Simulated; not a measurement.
Start from SnTe in the rock salt structure (space group Fm-3m, No. 225; a = 6.371 Å). Axes: x, y, z lie along the cube axes.

Level of theory: plane-wave PAW DFT at the r2SCAN level (unnamed code 500 eV), spin-orbit coupling left out, earlier PAW set.

Before the change:

- Band gap: 0.13 eV
- Pressure: 0.00 GPa

Perturbation: tensile biaxial strain of 3.11 % in the plane normal to [001], as in epitaxy on a mismatched substrate; the out-of-plane cell vector and the atoms relax.

### Question
Predict the new band gap and pressure.

### Answer
The band gap grows by 0.11 eV, from 0.13 eV to 0.24 eV; the pressure (mean of the normal stresses, compression positive) goes from zero to -2.18 GPa.

With Te present, leaving out spin-orbit coupling can change the band edges. Whether these cells are dynamically stable was not tested. The zero or small gap of SnTe can change with the level of theory.
